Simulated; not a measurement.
## How far PBE and r2SCAN part for Pt, uniaxial strain ε_yy = +5.45 %

The reference is Pt in the fcc (Cu type) structure (space group Fm-3m, No. 225; a = 3.972 Å; relaxed with 0.1 eV smearing). Axes: x, y, z lie along the cube axes.

(Cell as relaxed with PBE.)

Levels (PAW, earlier PAW set): PBE (420 eV, no spin-orbit coupling); r2SCAN (500 eV, without spin-orbit coupling).

Each level relaxes its own structure.

```json
[
 {"base": "volume per atom", "PBE": "15.66 Å³", "r2SCAN": "15.31 Å³"},
 {"base": "lattice parameter a", "PBE": "3.972 Å", "r2SCAN": "3.942 Å"},
 {"base": "band gap", "PBE": "zero", "r2SCAN": "zero"}
]
```

Perturbation: the cell is stretched by 5.45 % along y with no lateral relaxation, atoms relaxed at fixed cell.

```tsv
quantity	PBE	r2SCAN
stress (xx, yy, zz, yz, xz, xy; compression positive)	(-9.6, -13.9, -9.6, 0.0, 0.0, 0.0) GPa	(-10.5, -15.1, -10.5, 0.0, 0.0, 0.0) GPa
energy relative to the base (free energy F)	+40 meV/atom	+42 meV/atom
```

PBE's energy relative to the base lies 2.3 meV/atom below r2SCAN's. Neither level is exact; r2SCAN is the comparison here, not a measurement.

Stability against distortions was not tested. All final runs are without spin polarisation. Pt lies near a magnetic instability that expansion can trigger; it was not tested.
